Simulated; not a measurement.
Start from TiC in the rock salt structure (space group Fm-3m, No. 225; a = 4.333 Å; relaxed with 0.1 eV smearing). Axes: x, y, z lie along the cube axes.

Structures relaxed with PBE, PAW, 420 eV (no spin-orbit coupling).

Base:

Simulated powder pattern, Cu Kα, λ = 1.54184 Å (kinematic, ideal powder, no thermal factors, no anomalous dispersion; the 14 strongest lines at most, above 2 %, up to 2θ = 90°):

| 2θ (°) | I/Imax (%) | hkl |
|---|---|---|
| 35.90 | 87 | (111) |
| 41.69 | 100 | (200) |
| 60.43 | 57 | (220) |
| 72.32 | 30 | (311) |
| 76.10 | 18 | (222) |

It is then changed as follows: compressive biaxial strain of 0.50 % in the plane normal to [001], as in epitaxy on a mismatched substrate; the out-of-plane cell vector and the atoms relax.

Question: How do the reflections move or split?

Answer: 
Simulated powder pattern, Cu Kα, λ = 1.54184 Å (kinematic, ideal powder, no thermal factors, no anomalous dispersion; the 14 strongest lines at most, above 2 %, up to 2θ = 90°):

| 2θ (°) | d (Å) | I/Imax (%) | hkl |
|---|---|---|---|
| 35.99 | 2.495 | 100 | (111) |
| 41.58 | 2.172 | 39 | (002) |
| 41.91 | 2.156 | 76 | (200) |
| 60.51 | 1.530 | 44 | (202) |
| 60.76 | 1.524 | 22 | (220) |
| 72.24 | 1.308 | 12 | (113) |
| 72.69 | 1.301 | 23 | (311) |
| 76.32 | 1.248 | 20 | (222) |

The indices refer to the base's conventional cell; one index is shown for lines that coincide. The space group is now I4/mmm (No. 139).

No phonon test of stability was made. The final runs are not spin-polarised.
